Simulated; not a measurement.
**Effect of tensor shear ε_xy = +1.71 % on CdTe**

Base system: CdTe in the zinc blende structure (space group F-43m, No. 216; a = 6.618 Å). Axes: x, y, z lie along the cube axes.

It is then changed as follows: a pure shear with ε_xy = ε_yx = 0.0171, atoms relaxed at fixed cell.

All numbers come from Kohn–Sham DFT with the PBE functional, run with PAW and 420 eV plane waves, no SOC. Γ-centred 9×9×9 mesh, Fermi–Dirac width 0.05 eV.

| quantity | base | changed | shift |
|---|---|---|---|
| space group | F-43m (No. 216) | Imm2 (No. 44) | – |
| energy relative to the base (free energy F) | 0 meV/atom | +2.5 meV/atom | +2.5 meV/atom |
| band gap | 0.59 eV | 0.50 eV | -0.083 eV |
| gap character | direct at Γ | direct at Γ | – |
| valence-band top at Γ (three highest levels, from the VBM) | 0.00, 0.00, 0.00 eV | 0.00, -0.10, -0.16 eV | – |
| valley order (the lowest conduction-band minima on the path, energy above the VBM, named in the base's zone) | Γ 0.59 eV; L along ⟨111⟩ 1.76 eV | Γ 0.50 eV; L along [1-1-1] 1.57 eV; L along [111] 1.78 eV | – |
| largest internal atomic displacement | – | 0.021 Å | – |
| stress (xx, yy, zz, yz, xz, xy; compression positive) | – | (0.01, 0.01, 0.00, 0.00, 0.00, -0.64) GPa | – |

With Te present, leaving out spin-orbit coupling can change the band edges. The cells carry an imposed strain or load. Stability against distortions was not tested. Labels are those of the standard path for the cell's own space group.
